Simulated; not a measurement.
# Migration barriers: Rb vacancy in RbBr (Fm-3m), charge state -1

Defect: Rb vacancy in RbBr (Fm-3m), charge state -1. Level of theory: PBE, PAW (plane waves to 420 eV).

64-site cell at the relaxed PBE lattice, the Γ point alone, smearing 0.01 eV, spin-restricted, no finite-size correction. Static, classical nuclei. The charge state is imposed; whether it is stable for some Fermi level was not computed. Forms of the defect that were not tried may lie lower.

Barriers: single points on a 2×2×2 k-point mesh shifted by half a step at the bands' geometries.

```csv
Route,Start site over the lowest site run (eV),Hop (Å),Forward barrier (eV),Backward barrier (eV),Neighbours at the start,Neighbours at the saddle,Saddle order,"Forward, on the band's own sampling (eV)"
a nearby Rb atom hops onto the vacant site,0.00,4.74,0.60,0.60,"2 Br at 3.44, 2 Br at 3.52, 2 Br at 3.58 Å",2 Br at 3.16 Å,"not checked, on a symmetry element",0.58
```

Paths come from CI-NEB runs.  A band can be held on a symmetry element, so unchecked saddle points there may be too high.
